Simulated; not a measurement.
Consider the following.

```xyz
1
Lattice="-1.4200 1.4200 1.4200 1.4200 -1.4200 1.4200 1.4200 1.4200 -1.4200" Properties=species:S:1:pos:R:3 pbc="T T T"
V      0.0000     0.0000     0.0000
```

Level of theory: PBEsol, DFPT electron-phonon coupling, linearised Boltzmann equation (plane waves, PAW, scalar-relativistic). Condition of this run: hydrostatic pressure 30 GPa (the target of the relaxation). How the cell was made: relaxed with this functional, without spin-orbit coupling, then loaded as said.

**Question.** Estimate the phonon-limited resistivity at 300 K, by direction if it differs.

**Answer.** 17.3 μΩ·cm.

**Question.** And the electrons' mean free path at that temperature?

**Answer.** 2.0 nm, weighted by the current that each state carries. Wires not much wider than this gain resistivity from their walls.

A metal at this level (no band gap). Only scattering by harmonic phonons is included (no impurities, grain boundaries, electron-electron scattering or thermal expansion). Spin-orbit coupling is left out. Phonons are Fourier-interpolated between the q points, since interpolation with the phonon self-energy met a mode of imaginary frequency: the lattice may be close to an instability here, or past it, and the resistivity is less certain for it. In tests on eleven metals of one or two atoms, Fourier interpolation moved the resistivity by up to 6 %, which is no bound for such a case. The run warned that the eigensolver left some states short of its tolerance. Halving the electron mesh (40x40x40) moves the resistivity by up to 1 % at 300 K, the mean free path by up to 2 %. Smearing 0.20 eV; phonons on a 7x7x7 q mesh, which this run doesn't test.

Treated as nonmagnetic (a ferromagnetic start lost its moment, other orders weren't tried): V (Im-3m).
